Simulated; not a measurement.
Start of a relaxation of bcc Mo (1 1 0) on monoclinic HfO2 (0 1 0), half a monolayer of H at both interfaces (film strained to the substrate, started from cuts of the bulks and a machine-learned relaxation; slabs Hf10O22 and Mo20H2, which can lie off the formulas), prepared with a machine-learned potential:

```yaml
crystal:
  lattice:
    - [5.35245, 0.00000, -0.13449]
    - [0.86626, 5.08831, 0.09030]
    - [0.43804, -0.67342, 26.24093]
  atoms:
    - { symbol: Hf, position: [0.22024, 0.37127, 0.07534] }
    - { symbol: Hf, position: [0.62616, 0.80019, 0.06397] }
    - { symbol: Hf, position: [0.14384, 0.81206, 0.17673] }
    - { symbol: Hf, position: [0.73606, 0.35391, 0.15982] }
    - { symbol: O, position: [0.08799, 0.14887, 0.13237] }
    - { symbol: O, position: [0.79565, 0.01836, 0.20359] }
    - { symbol: O, position: [0.29667, 0.04701, 0.02950] }
    - { symbol: O, position: [0.58737, 0.15605, 0.10285] }
    - { symbol: O, position: [0.94752, 0.59120, 0.02788] }
    - { symbol: O, position: [0.90278, 0.63730, 0.12132] }
    - { symbol: O, position: [0.40742, 0.64399, 0.11962] }
    - { symbol: O, position: [0.46663, 0.52569, 0.02445] }
    - { symbol: Hf, position: [0.24187, 0.36037, 0.27469] }
    - { symbol: Hf, position: [0.65241, 0.80719, 0.25885] }
    - { symbol: Hf, position: [0.15864, 0.81380, 0.37384] }
    - { symbol: Hf, position: [0.75077, 0.35577, 0.35675] }
    - { symbol: O, position: [0.09912, 0.14939, 0.33001] }
    - { symbol: O, position: [0.80658, 0.01858, 0.40099] }
    - { symbol: O, position: [0.29722, 0.01779, 0.23209] }
    - { symbol: O, position: [0.59721, 0.14999, 0.30142] }
    - { symbol: O, position: [0.97079, 0.53246, 0.21934] }
    - { symbol: O, position: [0.92334, 0.63546, 0.31428] }
    - { symbol: O, position: [0.42444, 0.63433, 0.31769] }
    - { symbol: O, position: [0.46964, 0.53336, 0.21578] }
    - { symbol: Hf, position: [0.27164, 0.36741, 0.46958] }
    - { symbol: Hf, position: [0.67643, 0.79657, 0.45820] }
    - { symbol: O, position: [0.30769, 0.01182, 0.43094] }
    - { symbol: O, position: [0.60335, 0.12111, 0.50395] }
    - { symbol: O, position: [0.99208, 0.53011, 0.41230] }
    - { symbol: O, position: [0.95093, 0.57778, 0.50548] }
    - { symbol: O, position: [0.43189, 0.64204, 0.50923] }
    - { symbol: O, position: [0.48722, 0.52433, 0.41385] }
    - { symbol: Mo, position: [0.19815, 0.08131, 0.60308] }
    - { symbol: Mo, position: [0.68002, 0.09732, 0.58489] }
    - { symbol: Mo, position: [0.94928, 0.57072, 0.58564] }
    - { symbol: Mo, position: [0.44187, 0.59287, 0.58775] }
    - { symbol: Mo, position: [0.81948, 0.33448, 0.67631] }
    - { symbol: Mo, position: [0.32600, 0.33816, 0.68003] }
    - { symbol: Mo, position: [0.57833, 0.82942, 0.67770] }
    - { symbol: Mo, position: [0.06605, 0.83016, 0.67905] }
    - { symbol: Mo, position: [0.45359, 0.58383, 0.76667] }
    - { symbol: Mo, position: [0.95390, 0.58361, 0.76664] }
    - { symbol: Mo, position: [0.20370, 0.08408, 0.76660] }
    - { symbol: Mo, position: [0.70474, 0.08281, 0.76679] }
    - { symbol: Mo, position: [0.08850, 0.83194, 0.85711] }
    - { symbol: Mo, position: [0.58209, 0.82860, 0.85345] }
    - { symbol: Mo, position: [0.84224, 0.33653, 0.85401] }
    - { symbol: Mo, position: [0.32925, 0.33734, 0.85575] }
    - { symbol: Mo, position: [0.70946, 0.08701, 0.93008] }
    - { symbol: Mo, position: [0.22808, 0.06910, 0.94847] }
    - { symbol: Mo, position: [0.46465, 0.57392, 0.94585] }
    - { symbol: Mo, position: [0.95629, 0.59425, 0.94765] }
    - { symbol: H, position: [0.96809, 0.20529, 0.55477] }
    - { symbol: H, position: [0.94056, 0.95907, 0.97783] }
```

Method: PBE (plane waves to 420 eV, PAW). Scalar-relativistic, without spin–orbit coupling; the runs are not spin-polarised. Its k-point mesh 5×5×1, Fermi–Dirac width 0.05 eV.

Held fixed: cell quantities a, b, gamma; free forces relaxed under 0.04 eV/Å.

Problem. What does it relax into, and how much energy is released?

Solution. The energy falls by 1.913 eV, and the end has space group P-1.

```yaml
crystal:
  lattice:
    - [5.35391, -0.00200, -0.05056]
    - [0.86682, 5.08754, 0.12266]
    - [0.83463, -0.56312, 25.63359]
  atoms:
    - { symbol: Hf, position: [0.25751, 0.38232, 0.07226] }
    - { symbol: Hf, position: [0.67204, 0.80525, 0.05488] }
    - { symbol: Hf, position: [0.16571, 0.81219, 0.17440] }
    - { symbol: Hf, position: [0.75430, 0.35787, 0.15569] }
    - { symbol: O, position: [0.10901, 0.14309, 0.12636] }
    - { symbol: O, position: [0.80997, 0.02219, 0.20125] }
    - { symbol: O, position: [0.38925, 0.08808, 0.01162] }
    - { symbol: O, position: [0.61000, 0.15408, 0.09798] }
    - { symbol: O, position: [0.96553, 0.53956, 0.02100] }
    - { symbol: O, position: [0.94148, 0.64044, 0.11553] }
    - { symbol: O, position: [0.44441, 0.64339, 0.11625] }
    - { symbol: O, position: [0.45441, 0.57891, 0.01837] }
    - { symbol: Hf, position: [0.24134, 0.36067, 0.27550] }
    - { symbol: Hf, position: [0.65927, 0.80662, 0.25794] }
    - { symbol: Hf, position: [0.14631, 0.80941, 0.37774] }
    - { symbol: Hf, position: [0.73490, 0.35511, 0.35904] }
    - { symbol: O, position: [0.09062, 0.14510, 0.33219] }
    - { symbol: O, position: [0.79160, 0.02422, 0.40709] }
    - { symbol: O, position: [0.30638, 0.02180, 0.23079] }
    - { symbol: O, position: [0.59422, 0.14550, 0.30265] }
    - { symbol: O, position: [0.97903, 0.53327, 0.21758] }
    - { symbol: O, position: [0.92157, 0.63403, 0.31586] }
    - { symbol: O, position: [0.42156, 0.63350, 0.31910] }
    - { symbol: O, position: [0.47904, 0.53379, 0.21433] }
    - { symbol: Hf, position: [0.22854, 0.36205, 0.47856] }
    - { symbol: Hf, position: [0.64307, 0.78500, 0.46117] }
    - { symbol: O, position: [0.29057, 0.01322, 0.43546] }
    - { symbol: O, position: [0.51129, 0.07919, 0.52182] }
    - { symbol: O, position: [0.95911, 0.52686, 0.41791] }
    - { symbol: O, position: [0.93508, 0.62782, 0.51244] }
    - { symbol: O, position: [0.44620, 0.58834, 0.51507] }
    - { symbol: O, position: [0.45617, 0.52392, 0.41718] }
    - { symbol: Mo, position: [0.22004, 0.08848, 0.58925] }
    - { symbol: Mo, position: [0.72186, 0.08712, 0.58942] }
    - { symbol: Mo, position: [0.96269, 0.58867, 0.59049] }
    - { symbol: Mo, position: [0.46326, 0.58359, 0.59240] }
    - { symbol: Mo, position: [0.83574, 0.33424, 0.67878] }
    - { symbol: Mo, position: [0.33539, 0.33434, 0.67825] }
    - { symbol: Mo, position: [0.58638, 0.83663, 0.67814] }
    - { symbol: Mo, position: [0.08670, 0.83650, 0.67831] }
    - { symbol: Mo, position: [0.45029, 0.58366, 0.76672] }
    - { symbol: Mo, position: [0.95030, 0.58365, 0.76672] }
    - { symbol: Mo, position: [0.20057, 0.08322, 0.76696] }
    - { symbol: Mo, position: [0.70002, 0.08410, 0.76648] }
    - { symbol: Mo, position: [0.06485, 0.83306, 0.85465] }
    - { symbol: Mo, position: [0.56520, 0.83296, 0.85519] }
    - { symbol: Mo, position: [0.81388, 0.33082, 0.85513] }
    - { symbol: Mo, position: [0.31420, 0.33069, 0.85530] }
    - { symbol: Mo, position: [0.68058, 0.07883, 0.94418] }
    - { symbol: Mo, position: [0.17873, 0.08018, 0.94402] }
    - { symbol: Mo, position: [0.43733, 0.58372, 0.94104] }
    - { symbol: Mo, position: [0.93790, 0.57870, 0.94295] }
    - { symbol: H, position: [0.99873, 0.13357, 0.53524] }
    - { symbol: H, position: [0.90183, 0.03387, 0.99822] }
```
